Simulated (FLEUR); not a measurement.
```xyz
5
Lattice="-2.1021 2.1021 5.4008 2.1021 -2.1021 5.4008 2.1021 2.1021 -5.4008" Properties=species:S:1:pos:R:3 pbc="T T T"
Sr     0.0000     0.0000     0.0000
Ge     0.0000     0.0000     3.9826
Ge     0.0000     0.0000     6.8189
Ir     2.1021     0.0000     2.7004
Ir     0.0000     2.1021     2.7004
```

Computed with PBEsol, all-electron FLAPW (FLEUR), scalar-relativistic valence with spin-orbit coupling in second variation (FLEUR).

The set-up and first iterations of a FLEUR log for SrGe2Ir2 (I4/mmm, 5 atoms in the cell):

```
      Welcome to FLEUR        (www.flapw.de)
      MaX-Release 8.1          (www.max-centre.eu)

 ========== k-point set info ==========
 Selected k-point list: default-1
 k-point list type: mesh
 7 x 7 x 7
 Number of k points: 52

 ------------Calculation Setup---------------------------
           1           2           4          13          26          52
 Number of basis functions:          658
 Iteration:     1   Distance:       9.68510577 me/bohr^3
 Iteration:     2   Distance:       8.83436148 me/bohr^3
 Iteration:     3   Distance:       6.50815038 me/bohr^3
 Iteration:     4   Distance:       3.19025644 me/bohr^3
 Iteration:     5   Distance:       2.51482437 me/bohr^3
```

Question: How does the run end?

Answer: The run ended unconverged after 60 iterations, the limit set: the density distance stalled above the threshold of 0.00001 me/bohr^3. "Run finished successfully" only means that the program ended normally. It gives no final result for the task that was set. The log goes on:

```
   [... 51 lines left out ...]
 Iteration:    57   Distance:       0.00031824 me/bohr^3
 Iteration:    58   Distance:       0.00007619 me/bohr^3
 Iteration:    59   Distance:       0.00028675 me/bohr^3
 Iteration:    60   Distance:       0.00067841 me/bohr^3
 Run finished successfully
 Stop message:
   all done

[file out, last iteration]
             iter=     60
[...]
          total density-effective poten   -7.4432487448E+04
          total charge density-energy d   -9.4813853242E+02
 Updated energy parameters for spin:           1
[...]
 fermi energy and band-weighting factors:
   [... 23 lines left out ...]

[...]
FERMIE:
          first approx. to ef    (T=0)  :   0.399835 htr   (energy of the highest occ. eigenvalue)
          number of occ. states  (T=0)  :       3532
          first approx. to seigv (T=0)  : -46.419930 htr
          sum of weights of occ. states :  68.011662
          sum of semicore charge        :   0.000000 e
          fermi energy=   0.39925 har   work function= -10.86402 ev
          number of valence electrons= 136.00000
     band-weighting factor for spin=    1
     k-point=    1
   [... 10 lines left out ...]
     k-point=    2
   [... 10 lines left out ...]
     k-point=    3
   [... lines left out ...]
     k-point=    6
   [... 10 lines left out ...]
     k-point=    7
   [... 10 lines left out ...]
     k-point=    8
   [... 10 lines left out ...]
     k-point=    9
   [... 10 lines left out ...]
     k-point=   10
   [... 10 lines left out ...]
     k-point=   11
   [... 10 lines left out ...]
     k-point=   12
   [... 10 lines left out ...]
     k-point=   13
   [... 10 lines left out ...]
     k-point=   14
   [... 10 lines left out ...]
     k-point=   15
   [... 6 lines left out ...]
```

The starting cell comes from a database of computed structures (which also holds hypothetical and non-ambient phases and stackings), without a prior relaxation at this level. Values depend on the basis (sphere radii, cutoffs, local orbitals), which need not be converged.

The run was DFT, PBEsol, all-electron FLAPW (FLEUR), scalar-relativistic valence with spin-orbit coupling in second variation. Main settings of its input:

| key | value |
|---|---|
| Kmax | 3.8 1/bohr |
| GmaxXC | 11.4 1/bohr |
| xcFunctional | PBEs |
| jspins | 1 |
| l_soc | T |
| mode | gauss |
| fermiSmearingEnergy | 0.00499791 Htr |
| mesh (inpgen div1-3) | 7 7 7 |
| inpgen gamma flag | false |
| Gmax | 11.4 1/bohr |
| numbands | 0 |
| maxIterBroyd | 15 |
